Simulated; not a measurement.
**SiF4 (I-43m, No. 217): properties by level of theory**

| level (code) | equilibrium lattice constant a (Å) | cohesive energy (eV/atom) | band gap (eV) |
|---|---|---|---|
| PBE | 5.812 | 4.99 | 7.96 |
| PBEsol | 5.658 | 5.25 | 7.96 |
| PBE0 | 5.695 | 4.85 | 11.07 |

Computed values are for a static lattice.  Band gaps are at the measured cell; lattice constants and cohesive energies are from each level's own equation-of-state fit. Cutoffs and k meshes differ between the levels. The program's density-functional and Hartree–Fock values are scalar-relativistic unless marked +SOC, with PAW data made under PBE.

Caveats: the relaxation could not lower the start's symmetry, so the cell can be a saddle point above a distorted one (PBE, PBEsol, PBE0). The program's density-functional and Hartree–Fock values are scalar-relativistic unless marked +SOC, with PAW data made under PBE.

Solid SiF4 is a molecular crystal, and none of these levels includes a dispersion correction, so the lattice constants are poorly founded. The cohesive energies are relative to free atoms and mostly measure the Si–F bonds, not the binding between molecules.

The program is an electronic-structure code.
